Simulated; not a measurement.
Consider the surface energy of the Mg(0001) slab, the mean of its two faces. Reaction: 10 Mg (hcp) → cell A.

A: a slab of Mg (hcp, P6₃/mmc) cut along (0001), 10 atoms, hexagonal cell of 3.20 Å (8.8 Å²), symmetry P-3m1, 23.5 Å thick under 16 Å of vacuum, in-plane vectors held at the crystal's; planes from bottom to top: Mg × 10; all atoms within 0.5 Å of the crystal's sites, so no reconstruction; spin state with PBE: run without spin.

Method: PAW, neutral cells at 0 K with nuclei at rest, on structures from PBE. The program runs with its default PAW set. Other levels take these structures. The lattices are those relaxed with PBE, so at other levels the solids can be strained, which can widen or narrow the spread. No level here includes a dispersion term.

Measured surface energy, not of this face alone: 0.79 J/m² (polycrystalline surface; as tabulated in arXiv:1107.0544). It is no value for one ideal face, so it sets the scale and ranks no level.

Problem. What do the levels (PBE, LDA, PBEsol, RPBE, r2SCAN) give beside the measured value?

Solution. 
```tsv
Level	computed (J/m²)	computed less measured
PBE	0.53	-0.26
LDA	0.63	-0.16
PBEsol	0.61	-0.18
RPBE	0.47	-0.32
r2SCAN	0.60	-0.19
```

The levels span 0.16 J/m², from RPBE (0.47) to LDA (0.63).
